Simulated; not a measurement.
Consider BP in the zinc blende structure (space group F-43m, No. 216; a = 4.5483 Å). Axes: x, y, z lie along the cube axes.

All numbers come from DFT with PBE, PAW potentials and a 420 eV plane-wave cutoff, without spin-orbit coupling, earlier PAW set.

A first run, uniaxial strain ε_xx = −0.44 %, gives secant values C11 ≈ 340 GPa and C12 ≈ 75 GPa from its stress. A second run applies isotropic strain +2.52 %.

Q: What does linear elasticity predict for the bulk modulus −ΔP/(ΔV/V₀) in the second run, and what does the run give?

A: Linear elasticity: (C11 + 2 C12)/3 = 160 GPa. The run gives 140 GPa; any difference comes from nonlinear terms at these strains and numerical noise.

Whether these cells are dynamically stable was not tested.
